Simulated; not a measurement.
Start of a relaxation of (MgO)6/(ZnO)6 wurtzite (0001) superlattice on GaN -1.0% (MgO held in this type, which need not be the stable form):

```yaml
crystal:
  lattice:
    - [3.18596, 0.00000, 0.00000]
    - [-1.59298, 2.75912, 0.00000]
    - [0.00000, 0.00000, 32.05599]
  atoms:
    - { symbol: Mg, position: [0.33333, 0.66667, 0.00000] }
    - { symbol: O, position: [0.33333, 0.66667, 0.06165] }
    - { symbol: Mg, position: [0.66667, 0.33333, 0.08198] }
    - { symbol: O, position: [0.66667, 0.33333, 0.14363] }
    - { symbol: Mg, position: [0.33333, 0.66667, 0.16396] }
    - { symbol: O, position: [0.33333, 0.66667, 0.22561] }
    - { symbol: Mg, position: [0.66667, 0.33333, 0.24595] }
    - { symbol: O, position: [0.66667, 0.33333, 0.30760] }
    - { symbol: Mg, position: [0.33333, 0.66667, 0.32793] }
    - { symbol: O, position: [0.33333, 0.66667, 0.38958] }
    - { symbol: Mg, position: [0.66667, 0.33333, 0.40991] }
    - { symbol: O, position: [0.66667, 0.33333, 0.47156] }
    - { symbol: Zn, position: [0.33333, 0.66667, 0.49256] }
    - { symbol: O, position: [0.33333, 0.66667, 0.55625] }
    - { symbol: Zn, position: [0.66667, 0.33333, 0.57725] }
    - { symbol: O, position: [0.66667, 0.33333, 0.64093] }
    - { symbol: Zn, position: [0.33333, 0.66667, 0.66193] }
    - { symbol: O, position: [0.33333, 0.66667, 0.72561] }
    - { symbol: Zn, position: [0.66667, 0.33333, 0.74662] }
    - { symbol: O, position: [0.66667, 0.33333, 0.81030] }
    - { symbol: Zn, position: [0.33333, 0.66667, 0.83130] }
    - { symbol: O, position: [0.33333, 0.66667, 0.89498] }
    - { symbol: Zn, position: [0.66667, 0.33333, 0.91599] }
    - { symbol: O, position: [0.66667, 0.33333, 0.97967] }
```

Calculation: PBE (plane waves to 420 eV, PAW). Scalar-relativistic, without spin–orbit coupling. Its k-point mesh 9×9×1, Fermi–Dirac width 0.01 eV.

Held fixed: cell quantities a, b, angles; free forces relaxed under 0.02 eV/Å.

Task: What does it relax into, and how much energy is released?

Result: The energy falls by 0.086 eV, and the end has space group P3m1, which the start had and the run cannot lower.

```yaml
crystal:
  lattice:
    - [3.18596, 0.00000, 0.00000]
    - [-1.59298, 2.75912, 0.00000]
    - [0.00000, 0.00000, 32.26516]
  atoms:
    - { symbol: Mg, position: [0.33333, 0.66667, 0.99789] }
    - { symbol: O, position: [0.33333, 0.66667, 0.05941] }
    - { symbol: Mg, position: [0.66667, 0.33333, 0.08058] }
    - { symbol: O, position: [0.66667, 0.33333, 0.14206] }
    - { symbol: Mg, position: [0.33333, 0.66667, 0.16322] }
    - { symbol: O, position: [0.33333, 0.66667, 0.22469] }
    - { symbol: Mg, position: [0.66667, 0.33333, 0.24585] }
    - { symbol: O, position: [0.66667, 0.33333, 0.30732] }
    - { symbol: Mg, position: [0.33333, 0.66667, 0.32848] }
    - { symbol: O, position: [0.33333, 0.66667, 0.38996] }
    - { symbol: Mg, position: [0.66667, 0.33333, 0.41119] }
    - { symbol: O, position: [0.66667, 0.33333, 0.47276] }
    - { symbol: Zn, position: [0.33333, 0.66667, 0.49559] }
    - { symbol: O, position: [0.33333, 0.66667, 0.55726] }
    - { symbol: Zn, position: [0.66667, 0.33333, 0.57958] }
    - { symbol: O, position: [0.66667, 0.33333, 0.64134] }
    - { symbol: Zn, position: [0.33333, 0.66667, 0.66368] }
    - { symbol: O, position: [0.33333, 0.66667, 0.72543] }
    - { symbol: Zn, position: [0.66667, 0.33333, 0.74776] }
    - { symbol: O, position: [0.66667, 0.33333, 0.80953] }
    - { symbol: Zn, position: [0.33333, 0.66667, 0.83184] }
    - { symbol: O, position: [0.33333, 0.66667, 0.89359] }
    - { symbol: Zn, position: [0.66667, 0.33333, 0.91604] }
    - { symbol: O, position: [0.66667, 0.33333, 0.97768] }
```
